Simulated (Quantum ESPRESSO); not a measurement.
Worked example: self-consistent single point of MgSe (Fm-3m, 2 atoms in the cell) in Quantum ESPRESSO.

Computed with PBE, PseudoDojo standard norm-conserving (PBE) pseudopotentials (plane waves; Quantum ESPRESSO).

The change in words: lattice scaled by 0.98. Reference geometry:
```yaml
crystal:
  lattice:
    - [0.00000, 2.70256, 2.70256]
    - [2.70256, 0.00000, 2.70256]
    - [2.70256, 2.70256, 0.00000]
  atoms:
    - { symbol: Mg, position: [0.00000, 0.00000, 0.00000] }
    - { symbol: Se, position: [0.50000, 0.50000, 0.50000] }
```

Reference input (self-consistent single point, DFT, PBE, plane waves, PseudoDojo standard norm-conserving (PBE) pseudopotentials): ecutwfc = 90 Ry; occupations = fixed; potentials = {Mg: Mg.upf, Se: Se.upf}; K_POINTS = automatic 9 9 9 0 0 0; nbnd = 15; conv_thr = 1e-08 Ry. This run's input differs from it in these lines:

```diff
@@ -23,8 +23,8 @@
 CELL_PARAMETERS angstrom
-   0.00000000     2.70256100     2.70256100
-   2.70256100     0.00000000     2.70256100
-   2.70256100     2.70256100     0.00000000
+   0.00000000     2.64851000     2.64851000
+   2.64851000     0.00000000     2.64851000
+   2.64851000     2.64851000     0.00000000
 ATOMIC_POSITIONS bohr
 Mg    0.00000000    0.00000000    0.00000000
-Se    5.10710012    5.10710012    5.10710012
+Se    5.00495854    5.00495854    5.00495854
 K_POINTS automatic
```

The program printed (abridged):

```
     Self-consistent Calculation

     iteration #  1     ecut=    90.00 Ry     beta= 0.70

     Threshold (ethr) on eigenvalues was too large:
     Diagonalizing with lowered threshold

     total energy              =    -361.42361335 Ry
     estimated scf accuracy    <       0.05982572 Ry

     iteration #  2     ecut=    90.00 Ry     beta= 0.70

     total energy              =    -361.43680836 Ry
     estimated scf accuracy    <       0.00574866 Ry

     iteration #  3     ecut=    90.00 Ry     beta= 0.70

     total energy              =    -361.43796471 Ry
     estimated scf accuracy    <       0.00017911 Ry

   [... 2 blocks of this kind left out ...]

     iteration #  6     ecut=    90.00 Ry     beta= 0.70

     total energy              =    -361.43798987 Ry
     estimated scf accuracy    <       0.00000002 Ry

     iteration #  7     ecut=    90.00 Ry     beta= 0.70
     End of self-consistent calculation

     highest occupied, lowest unoccupied level (ev):     9.2669   11.3570

!    total energy              =    -361.43798988 Ry
     estimated scf accuracy    <          4.8E-09 Ry

     convergence has been achieved in   7 iterations

     Forces acting on atoms (cartesian axes, Ry/au):

     atom    1 type  1   force =     0.00000000    0.00000000    0.00000000
     atom    2 type  2   force =    -0.00000000   -0.00000000   -0.00000000

     Total force =     0.000000     Total SCF correction =     0.000000

          total   stress  (Ry/bohr**3)                   (kbar)     P=       91.49
   0.00062191  -0.00000000  -0.00000000           91.49       -0.00       -0.00
  -0.00000000   0.00062191  -0.00000000           -0.00       91.49       -0.00
  -0.00000000  -0.00000000   0.00062191           -0.00       -0.00       91.49

   JOB DONE.
```

The run converged in 7 iterations. Against the reference run the free energy rises by 46.5 meV/atom, the pressure goes from 3.93 to 9.15 GPa and the gap on the mesh goes from 1.988 to 2.090 eV.

The starting cell comes from a database of computed structures (which also holds hypothetical and non-ambient phases and stackings), without a prior relaxation at this level. Its lattice was rescaled by a random factor within 2.5 % of one. For this run, on top of that: lattice scaled by 0.98. With a pressure of about 9 GPa the cell is away from its equilibrium volume at this level.
